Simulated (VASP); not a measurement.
## KF: energy against volume

KF (rock salt, Fm-3m, 18.732 Å³/atom and stress up to 0.06 GPa in the relaxed cell, cube axes along x, y and z) under an equal strain ε along all three axes. PBEsol in VASP (plane waves, PAW), 600 eV, 10×10×10 Γ-centred mesh, Gaussian smearing 0.05 eV; ions are relaxed, or left where forces stay under 0.02 eV/Å, within the symmetry of each cell.

Here V stands for volume and E for E less E0.

| volume (Å³/atom) | E less E0 (meV/atom) | pressure (GPa) |
|---|---|---|
| 17.6302 | 8.83 | 2.31 |
| 17.9014 | 5.10 | 1.65 |
| 18.1754 | 2.41 | 1.03 |
| 18.4522 | 0.74 | 0.46 |
| 18.7318 | 0.00 | -0.06 |
| 19.0141 | 0.13 | -0.54 |
| 19.2994 | 1.10 | -0.99 |
| 19.5874 | 2.88 | -1.40 |
| 19.8783 | 5.35 | -1.77 |
| 20.4687 | ? | ? |

### Question
Using the third-order Birch-Murnaghan form, a cubic in V^(-2/3), estimate the missing E at V = 20.4687 from the other rows, showing the fit.

### Answer
With u = V^(-2/3) - 0.142, the rows have u = 0.005626, 0.004131, 0.002659, 0.001208, -0.000220, -0.001627, -0.003014, -0.004380, -0.005726. Least squares gives E = 0.050 + 301.7·u + 219198·u² + 820128·u³. Residuals (row less fit): -0.001, 0.005, -0.007, 0.004, 0.006, -0.006, -0.009, 0.015, -0.005; standard error 0.010 (degrees of freedom: 5). Its minimum lies at u = -0.000691, so V0 = (0.141309)^(-3/2) = 18.83. There d²E/du² = 435000 and d³E/du³ = 4921000, so B0 = (4/9) × 18.83^(-7/3) × 435000 × 0.160218 = 32.9 GPa (the last factor turns the table's units into GPa), and B0' = 4 + (2/3) × 0.141309 × (4921000)/435000 = 5.1. B0' rests on the cubic coefficient alone and has a standard error of 0.1 from these residuals. At the withheld row, u = -0.008359, so E = 0.050 + 301.7 × (-0.008359) + 219198 × (-0.008359)² + 820128 × (-0.008359)³ = 12.365 meV/atom. The calculation gives 12.40 meV/atom, 0.035 meV/atom above the prediction (0.3 % of the range of E in the table). The row lies outside the fitted rows, so this is an extrapolation. From the scatter of the fitted rows alone, a prediction at this place has a standard error of 0.041 meV/atom, so the miss is 0.9 times that.

Other structures, which can take over under pressure, weren't tried. The pressures come from the computed stress and cross zero at a smaller volume than the minimum of E, so stress and energy aren't fully consistent at these settings, and the cell relaxed by stress isn't quite at the energy minimum. The same form fitted to the pressure column gives B0' = 5.0; series where the two differ by over 0.4 aren't shown. Rows are the converged runs of the series near zero and its far end, less any whose ions stayed unrelaxed beside relaxed ones; series whose fitted rows scatter by over a few per cent of the range, as at a crossing or softening among them, aren't shown in this form.
